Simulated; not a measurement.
System: interstitial Li in InF3 (R-3c) (charge state +1). The step: Li moves alone to another site; the atom moves 1.37 Å along (0.00, 0.00, -0.09) of the unit cell; the moving atom starts with neighbours 3 F at 2.10, 3 F at 2.22 Å and ends with 3 F at 2.10, 3 F at 2.22 Å. DFT values are from the program (plane-wave PAW, 420 eV unless said) in a cell of 96 host sites, spin-restricted, static, with no finite-size correction. The charge state is imposed; whether it is stable for some Fermi level was not computed. Sites that were not tried may lie lower. For the PBE band: the saddle point's order was not checked, and it lies on a symmetry element of the cell, where a band can be held.

```
Level                                                                      Forward barrier (eV)  Cost of the band or of the saddle's single point
-------------------------------------------------------------------------  --------------------  ------------------------------------------------
CHGNet universal potential (has no charge state), its own band                             0.05                                                 -
PBE, the Γ point alone, band relaxed                                                       0.06                    around 17 core-minutes (rough)
PBE, a 2×2×2 k-point mesh shifted by half a step along c, same geometries                  0.06                           roughly 13 core-minutes
```

The program is a first-principles code.
